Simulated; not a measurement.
PtGe, response to strain

The parent structure is PtGe (space group Pnma, No. 62; a = 5.8187 Å, b = 3.7571 Å, c = 6.1752 Å). Axes: x, y, z lie along a, b, c of the conventional cell.

Strains are applied to the cell and any free atomic positions relax; under biaxial strain the out-of-plane vector relaxes too.

All numbers come from plane-wave PAW DFT at the PBE level (unnamed code 420 eV), scalar-relativistic without spin-orbit coupling.

Notes on the quantities. energy relative to the base: free energy F; pressure: mean of the normal stresses, compression positive.

```json
[
 {"change": "base", "energy relative to the base": "0 meV/atom", "shortest interatomic distance": "2.508 Å", "pressure": "0.0 GPa"},
 {"change": "biaxial strain −0.64 %, plane normal [001], relaxed out of plane", "energy relative to the base": "–", "shortest interatomic distance": "2.505 Å", "pressure": "0.9 GPa"},
 {"change": "biaxial strain +0.19 %, plane normal [001], relaxed out of plane", "energy relative to the base": "–", "shortest interatomic distance": "2.509 Å", "pressure": "-0.3 GPa"},
 {"change": "isotropic strain −5.77 %", "energy relative to the base": "+0.294 eV/atom", "shortest interatomic distance": "2.436 Å", "pressure": "41.1 GPa"},
 {"change": "isotropic strain −1.07 %", "energy relative to the base": "+8.1 meV/atom", "shortest interatomic distance": "2.497 Å", "pressure": "5.0 GPa"},
 {"change": "isotropic strain −0.96 %", "energy relative to the base": "+6.5 meV/atom", "shortest interatomic distance": "2.498 Å", "pressure": "4.5 GPa"},
 {"change": "isotropic strain +0.91 %", "energy relative to the base": "+5.3 meV/atom", "shortest interatomic distance": "2.516 Å", "pressure": "-3.6 GPa"},
 {"change": "tensor shear ε_yz = −2.11 %", "energy relative to the base": "+6.3 meV/atom", "shortest interatomic distance": "2.509 Å", "pressure": "0.2 GPa"},
 {"change": "tensor shear ε_xy = −0.53 %", "energy relative to the base": "+0.3 meV/atom", "shortest interatomic distance": "2.508 Å", "pressure": "0.0 GPa"}
]
```

Without a gap, meshes like the base's 8×12×8 leave anisotropic stresses uncertain by several tenths of a GPa, and small strain energies with them. Whether these cells are dynamically stable was not tested. All final runs are without spin polarisation.
